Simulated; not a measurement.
Partial pair distribution functions of a relaxed model of amorphous Ti$_{20}$O$_{38}$, broadened by 0.06 Å; density 3.30 g/cm³. The numbers are results of PBE, scalar-relativistic without spin-orbit coupling (plane waves to 420 eV, PAW), not measurements. The usual formal charges leave 4 electrons over, so the level spacing at the Fermi energy parts defect or band states and needn't be the band gap.

A CHGNet melt-quench gave the starting glass, which DFT then relaxed. O atoms were pushed apart under 1.9 Å during the dynamics, to hinder bonds among them. The hot cell started wider than the set density and was brought back towards it in steps. It is the lowest in DFT energy of 2 quenches. It is a model cell: composition and starting density were chosen by hand, and all elements were melted together. No dispersion term was used. Its density started from a set value of 3.30 and ended at 3.30 g/cm³. The quench (nominally 600 K/ps over its main leg) was far faster than any real one, so the model tends to hold more defects than a real film. One small periodic cell is one sample of the glass; other quenches scatter about these values. The volume was held where the preparation left it and the shape relaxed, at a PBE pressure of 1.9 GPa. Stress components on the final sampling reach 2.0 GPa. On a 2×2×2 Γ-centred mesh force components of up to 0.25 eV/Å stay, since the relaxation ran on the zone centre alone.

| r (Å) | g Ti-O | g Ti-Ti | g O-O |
|---|---|---|---|
| 1.55 | 0.00 | 0.00 | 0.00 |
| 1.65 | 0.21 | 0.00 | 0.00 |
| 1.75 | 3.39 | 0.00 | 0.00 |
| 1.85 | 7.89 | 0.00 | 0.00 |
| 1.95 | 5.49 | 0.00 | 0.00 |
| 2.05 | 2.89 | 0.00 | 0.00 |
| 2.15 | 1.50 | 0.00 | 0.00 |
| 2.25 | 0.65 | 0.00 | 0.01 |
| 2.35 | 0.14 | 0.00 | 0.14 |
| 2.45 | 0.08 | 0.00 | 0.78 |
| 2.55 | 0.01 | 0.00 | 1.53 |
| 2.65 | 0.00 | 0.07 | 1.63 |
| 2.75 | 0.08 | 0.68 | 2.60 |
| 2.85 | 0.20 | 0.66 | 2.97 |
| 2.95 | 0.13 | 1.46 | 2.17 |
| 3.05 | 0.21 | 2.06 | 1.98 |
| 3.15 | 0.26 | 1.93 | 1.20 |
| 3.25 | 0.47 | 2.65 | 1.60 |
| 3.35 | 0.44 | 1.48 | 1.49 |
| 3.45 | 0.67 | 2.37 | 0.77 |
| 3.55 | 1.31 | 2.96 | 0.49 |
| 3.65 | 1.20 | 1.23 | 0.57 |
| 3.75 | 0.97 | 0.98 | 0.57 |
| 3.85 | 1.24 | 0.93 | 0.61 |
| 3.95 | 1.27 | 0.20 | 0.72 |
| 4.05 | 1.13 | 0.11 | 0.59 |
| 4.15 | 1.25 | 0.30 | 0.51 |
| 4.25 | 1.47 | 0.26 | 0.58 |
| 4.35 | 1.64 | 0.35 | 0.63 |
| 4.45 | 1.37 | 0.49 | 0.69 |

Within 2.52 Å each Ti has 5.00 O neighbours on average.
